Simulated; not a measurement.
# A short convergence ladder for ZrCl2 (R3m, 3 atoms in the cell)

```
ZrCl2
1.0
    1.69730     0.97994     6.63895
   -1.69730     0.97994     6.63895
    0.00000    -1.95987     6.63895
Zr Cl
1 2
Direct
  0.00007   0.00007   0.00007
  0.41911   0.41911   0.41911
  0.24771   0.24771   0.24771
```

Base method: LDA (PW92), default PAW files made with PBE (plane waves).

Base settings: basis.ecutwfc = 420 eV; kpoints.mp_grid.grid = 9 9 9; hamiltonian.xc = lda; hamiltonian.pseudopotentials = {kind: paw} (the program's default PAW files); scf.occupations.method = fermi_dirac; scf.occupations.width = 0.05 eV.

Core times come from one kind of shared machine, to one figure; runs under 30 s give none.

**Zone-centre phonons against the cutoff**

In this ladder: scf.occupations.method = fixed; scf.occupations.width = default; phonons.method = dfpt; phonons.dielectric = true; phonons.rigid_motions = translations.

The mesh stays at the base's, so the ladder's end is converged at best in this setting alone.

Frequencies are those of the unrelaxed cell, without the LO-TO term of polar crystals.

Only quantities that move along the ladder and can be compared are tabulated.

ε∞ and Born charges come from denser meshes that the program picks itself.

```csv
basis.ecutwfc,highest zone-centre frequency (cm⁻¹),lowest optical frequency (cm⁻¹),mean ε∞,core time / last (rough)
210 eV,325.9,187.3,9.080,0.5
295 eV,332.1,192.0,9.101,0.5
355 eV,330.1,190.7,9.103,0.6
420 eV,330.1,190.8,9.103,0.7
505 eV,330.1,190.8,9.103,1
```

Coarsest basis.ecutwfc that holds the lowest optical frequency within 2 cm⁻¹ of the last step, with all finer ones: 295 eV; the step before is off by 3.4 cm⁻¹.

Coarsest basis.ecutwfc that holds the highest zone-centre frequency within 1 cm⁻¹ of the last step, with all finer ones: 355 eV; the step before is off by 1.9 cm⁻¹.

Coarsest basis.ecutwfc that holds the mean ε∞ within 0.01 of the last step, with all finer ones: 295 eV; the step before is off by 0.023.

On the base run: the starting cell comes from a database of computed structures (which also holds hypothetical and non-ambient phases and stackings), without a prior relaxation at this level. Its lattice was rescaled by up to half a per cent. In the base run, with a pressure of about -5 GPa the cell is away from its equilibrium volume at this level.

Keys are those of the program.
